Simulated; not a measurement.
Take Ge in the diamond structure (space group Fd-3m, No. 227; a = 5.762 Å) as the base. Axes: x, y, z lie along the cube axes.

Method: plane-wave PAW DFT at the PBE level (unnamed code 420 eV), no SOC.

For the base:

```
Property                        Result
-----------------------------  -------
Shortest interatomic distance  2.495 Å
```

The change: compressive biaxial strain of 2.00 % in the plane normal to [001], as in epitaxy on a mismatched substrate; the out-of-plane cell vector and the atoms relax.

Question: How does this affect the energy relative to the base?

Answer: The energy increases by 7.2 meV/atom.

Question: What happens to the shortest interatomic distance?

Answer: The shortest interatomic distance shrinks by 0.021 Å, from 2.495 Å to 2.474 Å.

Stability against distortions was not tested.
